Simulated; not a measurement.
## Cubic anti-perovskite Mn3GeN, pressure series

The parent structure is Mn$_{3}$GeN in the anti-perovskite structure (space group Pm-3m, No. 221; run as a ferromagnet with a small moment, about 0.75 μB per Mn; the real compound is a known antiferromagnetic nitride, so this is a model state).

Mn3GeN is modelled in the cubic space group Pm-3m (No. 221), the anti-perovskite structure, Pearson symbol cP5. Conventional cell: a = b = c = 3.765 Å, α = β = γ = 90.00°. Ge on 1a sees 12 Mn at 2.662 Å (cuboctahedral). N on 1b sees 6 Mn at 1.882 Å (octahedral). Mn on 3c has 2 N at 1.882 Å and 8 Mn at 2.662 Å and 4 Ge at 2.662 Å. (Neighbours: up to the widest gap in distance over summed covalent radii, below 1.35, at either atom; cation-cation and far metal-metal contacts left out.)

Cell and atoms are relaxed at each pressure.

All numbers come from PBE (PAW; 420 eV plane waves; no SOC).

Notes on the quantities. enthalpy: H = E + PV relative to the base's energy.

```
case                   enthalpy  shortest interatomic distance
----------------  -------------  -----------------------------
base                          –                        1.882 Å
pressure −2 GPa   -0.13 eV/atom                        1.888 Å
pressure −1 GPa   -0.07 eV/atom                              …
pressure 0.3 GPa  +0.02 eV/atom                        1.881 Å
pressure 0.7 GPa  +0.05 eV/atom                        1.880 Å
pressure 1.5 GPa  +0.10 eV/atom                        1.878 Å
pressure 3 GPa    +0.20 eV/atom                        1.874 Å
pressure 5 GPa    +0.33 eV/atom                        1.869 Å
pressure 7.5 GPa  +0.49 eV/atom                        1.864 Å
pressure 10 GPa   +0.65 eV/atom                        1.858 Å
```

Problem. What belongs in the blanks?

Solution. 
- pressure −1 GPa, shortest interatomic distance: 1.885 Å

Other magnetic orders, which the real material may have, were not ruled out. Load acts through the strain it causes; cell and atoms are relaxed under it. Whether these cells are dynamically stable was not tested. Competing high-pressure phases were not computed.
